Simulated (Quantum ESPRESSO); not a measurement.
```yaml
crystal:
  lattice:
    - [-1.91250, 1.91250, 3.83094]
    - [1.91250, -1.91250, 3.83094]
    - [1.91250, 1.91250, -3.83094]
  atoms:
    - { symbol: Ir, position: [0.00000, 0.00000, 0.00000] }
    - { symbol: Rh, position: [0.75000, 0.25000, 0.50000] }
    - { symbol: Rh, position: [0.25000, 0.75000, 0.50000] }
    - { symbol: Rh, position: [0.50000, 0.50000, 0.00000] }
```

Computed with LDA (PZ), GBRV 1.5 ultrasoft (LDA) pseudopotentials (plane waves; Quantum ESPRESSO).

The set-up and first iterations of a Quantum ESPRESSO log for IrRh3 (I4/mmm, 4 atoms in the cell):

```
     Message from routine setup:
     using ibrav=0 with symmetry is DISCOURAGED, use correct ibrav instead
     G-vector sticks info
     --------------------
     sticks:   dense  smooth     PW     G-vecs:    dense   smooth      PW
     Sum         941     471    201                12985     4565    1249

     bravais-lattice index     =            0
     lattice parameter (alat)  =       8.8619  a.u.
     unit-cell volume          =     378.2380 (a.u.)^3
     number of atoms/cell      =            4
     number of atomic types    =            2
     number of electrons       =        60.00
     number of Kohn-Sham states=           36
     kinetic-energy cutoff     =      20.0000  Ry
     charge density cutoff     =     160.0000  Ry
     scf convergence threshold =      1.0E-11
     mixing beta               =       0.4000
     number of iterations used =            8  plain     mixing
     energy convergence thresh.=      1.0E-04
   [... lines left out ...]
                                                       1.200   1.200

     atomic species   valence    mass     pseudopotential
     Ir               15.00   192.21700     Ir( 1.00)
     Rh               15.00   102.90550     Rh( 1.00)

     16 Sym. Ops., with inversion, found

   Cartesian axes

     site n.     atom                  positions (alat units)
         1        Ir     tau(   1) = (   0.0000000   0.0000000   0.0000000  )
         2        Rh     tau(   2) = (   0.0000000   0.4078257   0.4084594  )
         3        Rh     tau(   3) = (   0.4078257   0.0000000   0.4084594  )
         4        Rh     tau(   4) = (   0.0000000   0.0000000   0.8169188  )

     number of k points=    13  Fermi-Dirac smearing, width (Ry)=  0.0073
                       cart. coord. in units 2pi/alat
        k(    1) = (   0.0000000   0.0000000   0.0000000), wk =   0.0312500
        k(    2) = (   0.3065035   0.3065035   0.0000000), wk =   0.1250000
        k(    3) = (  -0.6130069  -0.6130069   0.0000000), wk =   0.0625000
   [... 10 lines left out ...]

     Dense  grid:    12985 G-vectors     FFT dimensions: (  36,  36,  36)

     Smooth grid:     4565 G-vectors     FFT dimensions: (  25,  25,  25)

     Initial potential from superposition of free atoms

     starting charge      57.9998, renormalised to      60.0000

     negative rho (up, down):  5.413E-01 0.000E+00
     Self-consistent Calculation

     iteration #  1     ecut=    20.00 Ry     beta= 0.40

     negative rho (up, down):  5.079E-01 0.000E+00

     total energy              =    -690.51236129 Ry
     estimated scf accuracy    <       4.93981240 Ry

     iteration #  2     ecut=    20.00 Ry     beta= 0.40

     negative rho (up, down):  4.955E-01 0.000E+00

     total energy              =    -691.04809140 Ry
     estimated scf accuracy    <       0.24259412 Ry

     iteration #  3     ecut=    20.00 Ry     beta= 0.40

     negative rho (up, down):  4.994E-01 0.000E+00

     total energy              =    -691.07853905 Ry
     estimated scf accuracy    <       0.23756590 Ry
```

**Question.** Will this variable-cell relaxation converge, and how will it end?

**Answer.** The relaxation ended unconverged. Each SCF cycle shown converges, but BFGS gave up after 8 SCF cycles and 5 steps, with a cell gradient of 7.5 kbar against a threshold of 0.5 kbar. The cutoff of 20 Ry is far too low for these potentials: the huge negative pressure at the start and the collapse of the cell are artefacts of the small basis, not properties of IrRh3. The log goes on:

```
   [... 9 blocks of this kind left out ...]

     iteration # 13     ecut=    20.00 Ry     beta= 0.40

     negative rho (up, down):  4.982E-01 0.000E+00

     total energy              =    -691.10080956 Ry
     estimated scf accuracy    <          4.9E-11 Ry

     iteration # 14     ecut=    20.00 Ry     beta= 0.40

     negative rho (up, down):  4.982E-01 0.000E+00
     End of self-consistent calculation

     the Fermi energy is    22.3113 ev

!    total energy              =    -691.10080956 Ry
     estimated scf accuracy    <          1.5E-12 Ry
     smearing contrib. (-TS)   =      -0.01444992 Ry
     internal energy E=F+TS    =    -691.08635965 Ry

     convergence has been achieved in  14 iterations

     negative rho (up, down):  4.982E-01 0.000E+00

     Forces acting on atoms (cartesian axes, Ry/au):

     atom    1 type  1   force =    -0.00000000   -0.00000000    0.00000000
   [... zero for the other atoms too ...]

     Total force =     0.000000     Total SCF correction =     0.000000

     negative rho (up, down):  4.982E-01 0.000E+00
          total   stress  (Ry/bohr**3)                   (kbar)     P=    -7061.86
  -0.04792970  -0.00000000  -0.00000000        -7050.70       -0.00       -0.00
  -0.00000000  -0.04792970  -0.00000000           -0.00    -7050.70       -0.00
   [... lines left out ...]
     new unit-cell volume =    250.67103 a.u.^3 (    37.14561 Ang^3 )
     the Fermi energy is    35.0821 ev
!    total energy              =    -694.36135300 Ry
     Total force =     0.000000     Total SCF correction =     0.000000
          total   stress  (Ry/bohr**3)                   (kbar)     P=       -7.44
     Final enthalpy           =    -694.3613529968 Ry
     new unit-cell volume =    258.20010 a.u.^3 (    38.26131 Ang^3 )
   [... lines left out ...]

CELL_PARAMETERS (angstrom)
  -1.685397618   1.685397618   3.367402806
   1.685397618  -1.685397618   3.367402806
   1.685397618   1.685397618  -3.367402806

ATOMIC_POSITIONS (alat)
Ir              -0.0000000000       -0.0000000000       -0.0000000000
Rh              -0.0000000000        0.3593979335        0.3590362294
Rh               0.3593979335       -0.0000000000        0.3590362294
Rh              -0.0000000000       -0.0000000000        0.7180724499
End final coordinates

   JOB DONE.
```

The starting cell comes from a database of computed structures (which also holds hypothetical and non-ambient phases and stackings), without a prior relaxation at this level. Its lattice was rescaled by up to half a per cent.

The run was DFT, LDA (PZ), plane waves, GBRV 1.5 ultrasoft (LDA) pseudopotentials. Main settings of its input:

* **ecutwfc**: 20 Ry
* **ecutrho**: 160 Ry
* **occupations**: smearing
* **smearing**: fd
* **degauss**: 0.0073499 Ry
* **potentials**: {Ir: ir_lda_v1.2.uspp.F.UPF, Rh: rh_lda_v1.4.uspp.F.UPF}
* **K_POINTS**: automatic 4 4 4 0 0 0
* **conv_thr**: 1e-11 Ry
* **mixing_beta**: 0.4
